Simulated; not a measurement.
## A self-consistent single point of ZrSiO₄ (I4_1/amd, 12 atoms in the cell) with the unnamed code

Level of theory: HSE06, PAW files made with PBE (plane waves; the unnamed code).

Input:

Unnamed-code input:
```yaml
crystal:
  lattice:
    - [-3.29734200, 3.29734200, 2.98627400]
    - [3.29734200, -3.29734200, 2.98627400]
    - [3.29734200, 3.29734200, -2.98627400]
  atoms:
    - { symbol: Zr, position: [0.00000000, 0.00000000, 0.00000000] }
    - { symbol: Zr, position: [0.75000000, 0.25000000, 0.50000000] }
    - { symbol: Si, position: [0.50000000, 0.50000000, 0.00000000] }
    - { symbol: Si, position: [0.25000000, 0.75000000, 0.50000000] }
    - { symbol: O, position: [0.13668000, 0.32070000, 0.81598000] }
    - { symbol: O, position: [0.07070000, 0.75472000, 0.68402000] }
    - { symbol: O, position: [0.50472000, 0.32070000, 0.18402000] }
    - { symbol: O, position: [0.07070000, 0.38668000, 0.31598000] }
    - { symbol: O, position: [0.61332000, 0.92930000, 0.68402000] }
    - { symbol: O, position: [0.67930000, 0.86332000, 0.18402000] }
    - { symbol: O, position: [0.24528000, 0.92930000, 0.31598000] }
    - { symbol: O, position: [0.67930000, 0.49528000, 0.81598000] }
basis:
  ecutwfc: 420.0
kpoints:
  mp_grid:
    grid: [3, 3, 3]
    shift: [0.5, 0.5, 0.5]
hamiltonian:
  xc: hse06
  pseudopotentials:
    paw: { folder: ./paw }
    kind: paw
scf:
  occupations:
    method: gaussian
    width: 0.05
output:
  forces: true
  eigenvalues: true
  stress: true
```

Log, with long lists cut:

```
WARN output.stress: scf.convergence.dr2_threshold = 1e-7 eV (the SCF's general default) is looser than the 1.2e-9 eV advised for a printed stress (1e-10 eV for …
WARN output.stress: scf.exx.energy_threshold = 1e-6 eV is looser than the 1.2e-7 eV advised for a stress under a hybrid functional (1e-8 eV for each atom of …
WARN dft: RAYON_NUM_THREADS=1 ignored (pool sized by the plan → 1); use --threads N
Pseudopotentials: kind: paw
Pseudopotential: Zr, paw, valence charge 12
Pseudopotential: Si, paw, valence charge 4
Pseudopotential: O, paw, valence charge 6
Crystal: 12 atoms, lattice volume = 129.873 Å³
Basis set: ecut = 420 eV, 2529 PW (Γ), exchange–correlation on 80×80×80 points (8 copies of the dense FFT grid, shifted against one another)
Bands: 52, of which v1, the nominal top of the filled ones, is band 40 counted from 1 (39 counted from 0)
Symmetry: 16 space group operations
Space group: I41/amd (ITA 141), of the structure as read, at distance tolerance 5.1e-5 Å
k-points: 6 of 27
PAW frozen core: Zr, regenerated for the run's functional, and the local potential with it
PAW frozen core: Si, regenerated for the run's functional, and the local potential with it
PAW frozen core: O, regenerated for the run's functional, and the local potential with it
Initial density: superposition of atomic densities (chi_scale 0.1, normalization cell, long waves kept (reshape's long-wave potential 0.02 eV rms))
Initial wavefunctions: pseudopotential atomic-orbital guess
Eigensolver: davidson
Functional: x = pbe(κ = 0.804, μ = 0.2195149727645171), c = pbe(β = 0.06672455060314922), warm-up for x = pbe(κ = 0.804, μ = 0.2195149727645171) + 0.25 (exact − pbe) at short range (hse, ω = 0.20786987370883472 Å⁻¹), c = pbe(β = [...]
   [... inner SCF lines left out ...]
SCF 1 stopped early in 5 iterations: F = -14196.430180 eV  dr2 = 1.12e-3
Functional: x = pbe(κ = 0.804, μ = 0.2195149727645171) + 0.25 (exact − pbe) at short range (hse, ω = 0.20786987370883472 Å⁻¹), c = pbe(β = 0.06672455060314922); HSE06 as pw.x's `hse` composes it (authors' and Libxc's form: `xc: wpbeh`)
Exchange kernel: α = 0.2500, screened, ω = 0.2079 Å⁻¹, Wigner–Seitz truncation, v(0) = 1034.2675 eV·Å³, q-mesh 3×3×3, nearest image of the exchange supercell L = 16.61 Å, pair-density grid 24×24×24, without the augmentation charges, whose exchange [...]
SCF 2 stopped early in 6 iterations: F = -14201.587086 eV  dr2 = 7.05e-6
hybrid outer 1: dexx = +3.816e-2 eV, tail = 6.61e-5 eV
Exchange kernel: α = 0.2500, screened, ω = 0.2079 Å⁻¹, Wigner–Seitz truncation, v(0) = 1034.2675 eV·Å³, q-mesh 3×3×3, nearest image of the exchange supercell L = 16.61 Å, pair-density grid 24×24×24, without the augmentation charges, whose exchange [...]
SCF 3 converged in 5 iterations: F = -14201.587019 eV  dr2 = 1.81e-9
hybrid outer 2: dexx = +8.798e-7 eV, tail = 1.65e-8 eV, Δε = 1.78e-3 eV (about 3.24e-5 eV left of the loop's levels), ΔF = 5.21e-3 eV/Å (tail 4.59e-4)
hybrid SCF converged: 2 outer / 11 inner (+5 warm-up), last move |dexx| = 8.80e-7 eV, tail = 1.65e-8 eV
Stability not checked (fock_operator)
Free energy (F): -14201.587019 eV
Frozen-core exchange: fock
Harris-Foulkes:  -14201.587019 eV  (|F-HF|=9.28e-11)
Internal energy: -14201.587019 eV  (E = F + TS)
E sigma→0 (E₀):  -14201.587019 eV
Fermi energy:    10.169501 eV
--- Per-component energies (eV) ---
  E_band       = -417.606324
  E_kinetic    = 2099.320200
  E_local      = -4202.961808  (includes V_loc(G=0)·N_el)
  E_nonlocal   = 593.116329
  E_hartree    = 1497.575190
  E_xc         = -806.893613
  E_vxc        = -959.767857  (∫ρ·V_xc dr)
  E_exx        = -234.164674  (= α·E_x^exact, valence–valence)
  E_paw        = -8224.608015  (= ΣΔE_a)
  E_vpaw       = -474.139217  (= ΣTr[D̂ρ^β])
  E_aug_tail   = 0.006214  (compensation charges beyond the density's cutoff)
  E_ewald      = -4921.857127
  E_core_change = -1.119717  (= ΣΔE_core)
  E_smearing   = -0.000000  (= −TS)
  E_closure    = 0.000001  (closes the sum)
  Σ components = -14201.587019   (vs F -14201.587019, Δ=0.00e0)
--- Forces (eV/Å), atoms counted from 1 ---
  atom   1  Zr     0.00000000     0.00000000     0.00000000
  atom   2  Zr     0.00000000     0.00000000     0.00000000
  atom   3  Si     0.00000000     0.00000000     0.00000000
  atom   4  Si     0.00000000     0.00000000     0.00000000
  atom   5  O     -0.00000000    -0.06524208    -0.08467294
  atom   6  O      0.06524208     0.00000000    -0.08467294
  atom   7  O      0.00000000     0.06524208    -0.08467294
  atom   8  O     -0.06524208     0.00000000    -0.08467294
  atom   9  O     -0.00000000     0.06524208     0.08467294
  atom  10  O      0.06524208    -0.00000000     0.08467294
  atom  11  O     -0.00000000    -0.06524208     0.08467294
  atom  12  O     -0.06524208    -0.00000000     0.08467294
  max |Σ_I F_I| component: 2.78e-17 eV/Å
--- Stress (GPa, compression-positive) ---
        1.576328       0.000000       0.000000
        0.000000       1.576328       0.000000
        0.000000       0.000000       0.854955
  P = ⅓ Tr σ = 1.3359 GPa (13.359 kbar)
  The stress holds the Pulay correction. Without it, at fixed plane waves, as pw.x and ABINIT print it: P = 1.0782 GPa
--- Band table (eV; the first three rows and the last of 6) ---
  k-point 0: bands = ["-43.3746", "-43.3604", "-20.3678", "-20.2931", "-20.2344", "-20.1104", "-20.0457", "-19.9634", "-12.9977", "-12.6483", "-11.8761", "-11.7698", "-11.4040", "-11.3897", "-11.3637", "-11.2662", "0.2369", "0.3220", "1.7314", [...]
  k-point 1: bands = ["-43.3817", "-43.3532", "-20.3481", "-20.3481", "-20.1956", "-20.1314", "-19.9869", "-19.9869", "-13.3623", "-12.7508", "-11.9689", "-11.8816", "-11.2629", "-11.2629", "-10.9957", "-10.9957", "-0.4452", "-0.3262", "1.1606", [...]
  k-point 2: bands = ["-43.3746", "-43.3604", "-20.3582", "-20.3386", "-20.2290", "-20.1039", "-20.0025", "-19.9789", "-13.0039", "-12.7907", "-12.1863", "-11.6400", "-11.4001", "-11.3282", "-11.2327", "-11.0300", "-0.5330", "0.7390", "1.1651", [...]
  k-point 5: bands = ["-43.3675", "-43.3675", "-20.3697", "-20.3697", "-20.1558", "-20.1558", "-19.9699", "-19.9699", "-13.2081", "-13.2081", "-11.7701", "-11.7701", "-11.1499", "-11.1499", "-11.1086", "-11.1086", "-0.3466", "-0.3466", "1.6277", [...]
```

The run converged, with 16 iterations in all over 3 SCF loops.

The starting cell comes from a database of computed structures (which also holds hypothetical and non-ambient phases and stackings), without a prior relaxation at this level. Its lattice was rescaled by a random factor within 2.5 % of one. The unnamed code's pressure includes its estimate of the finite-basis (Pulay) stress. The band gap from this run's k-points is not converged in the mesh: another mesh or the band path of this cell gives a smaller one.

Cost on one core of a shared machine: roughly 60 s.
